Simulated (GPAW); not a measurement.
A self-consistent single point of YN (Fm-3m, 2 atoms in the cell) with GPAW.

Method: PBE, GPAW PAW datasets PBE (gpaw-data 1.0.1) (plane waves; GPAW 25.7.0).

```yaml
crystal:
  lattice:
    - [0.00000, 2.48949, 2.48949]
    - [2.48949, 0.00000, 2.48949]
    - [2.48949, 2.48949, 0.00000]
  atoms:
    - { symbol: Y, position: [0.00000, 0.00000, 0.00000] }
    - { symbol: N, position: [0.50000, 0.50000, 0.50000] }
```

Reference input (self-consistent single point, DFT PBE, plane waves, GPAW PAW datasets PBE (gpaw-data 1.0.1)): mode = pw; ecut = 900 eV; xc = PBE; kpts = 11 11 11; mesh shift (steps) = 0 0 0; occupations.name = methfessel-paxton; occupations.width = 0.1 eV; occupations.order = 0; nbands = -4; convergence.forces = 0.001 eV/Å; convergence.bands = -2; symmetry.symmorphic = false. This run's input differs from it in these lines:

```diff
@@ -14,3 +14,3 @@
             xc='PBE',
-            kpts=(11, 11, 11),
+            kpts={'size': (18, 18, 18), 'gamma': True},
             occupations={'name': 'methfessel-paxton', 'width': 0.1, 'order': 0},
```

Output, abridged:

```
     iter     time        total  log10-change:
                         energy   eigst   dens  force
iter:   1 --:--:--   -18.606489   +0.33
iter:   2 --:--:--   -17.906771   -0.80  -0.84
iter:   3 --:--:--   -16.553687   -0.03  -0.91
iter:   4 --:--:--   -16.572991   -1.13  -1.30
iter:   5 --:--:--   -16.580990   -1.17  -1.37
iter:   6 --:--:--   -16.568191   -1.07  -1.87
iter:   7 --:--:--   -16.567598   -1.94  -2.35
iter:   8 --:--:--   -16.564013c  -2.38  -2.36
iter:   9 --:--:--   -16.562022c  -2.74  -2.37
iter:  10 --:--:--   -16.562207c  -3.07  -2.49
iter:  11 --:--:--   -16.561158c  -2.72  -2.46
iter:  12 --:--:--   -16.561042c  -3.44  -3.06
iter:  13 --:--:--   -16.561041c  -3.68  -3.83
iter:  14 --:--:--   -16.561041c  -3.93  -4.30c
iter:  15 --:--:--   -16.561041c  -4.04  -4.39c
iter:  16 --:--:--   -16.561042c  -4.26  -4.38c
iter:  17 --:--:--   -16.561041c  -4.42  -4.48c
iter:  18 --:--:--   -16.561041c  -4.56  -4.66c
   [... 22 lines left out ...]
iter:  41 --:--:--   -16.561041c  -7.12  -8.19c
iter:  42 --:--:--   -16.561041c  -7.25  -8.22c
iter:  43 --:--:--   -16.561041c  -7.33  -8.42c
iter:  44 --:--:--   -16.561041c  -7.29  -8.44c
iter:  45 --:--:--   -16.561041c  -7.52c -8.51c
iter:  46 --:--:--   -16.561041c  -7.70c -8.51c -29.13c
Converged after 46 iterations.

Dipole moment: (-0.000000, 0.000000, -0.000000) |e|*Ang

Energy contributions relative to reference atoms: (reference = -93573.105437)

Kinetic:         +9.284317
Potential:      -10.657512
External:        +0.000000
XC:             -15.047929
Entropy (-ST):   -0.000008
Local:           -0.139914
SIC:             +0.000000
--------------------------
Free energy:    -16.561046
Extrapolated:   -16.561041

Showing only first 2 kpts
 Kpt  Band  Eigenvalues  Occupancy
  0     6      7.88009    1.96694
  0     7      7.88010    1.96693
  0     8     10.95125    0.00000
  0     9     10.95125    0.00000

  1     6      7.81337    1.99789
  1     7      7.81337    1.99789
  1     8     10.81435    0.00000
  1     9     11.13802    0.00000

Fermi level: 8.03080

Gap: 0.299 eV
Transition (v -> c):
   [... lines left out ...]
Direct/indirect transitions are different
Direct gap: 0.728 eV
Transition at: (s=0, k=185, n=7, [0.50, 0.50, -0.00])
Energy (eV): -16.561041

Forces in eV/Ang:
  0 Y     0.00000    0.00000    0.00000
  1 N     0.00000   -0.00000   -0.00000

Stress tensor:
     0.044701     0.000000    -0.000000
     0.000000     0.044701    -0.000000
    -0.000000    -0.000000     0.044701
Stress (GPa, Voigt): [ 7.1618  7.1618  7.1618 -0.     -0.      0.    ]
```

The run converged in 46 iterations. GPAW prints stress with tension positive. Against the reference run the free energy stays essentially unchanged (within 1 meV/atom) and the gap on the mesh goes from 0.336 to 0.299 eV.

At such cutoffs GPAW's stress carries a finite-basis (Pulay) error, which enters relaxed cells too; its log prints stress with tension positive.

The starting cell comes from a database of computed structures (which also holds hypothetical and non-ambient phases and stackings), without a prior relaxation at this level. Its lattice was rescaled by a random factor within 2.5 % of one.

Cost on one core of a shared machine: roughly 3 min.
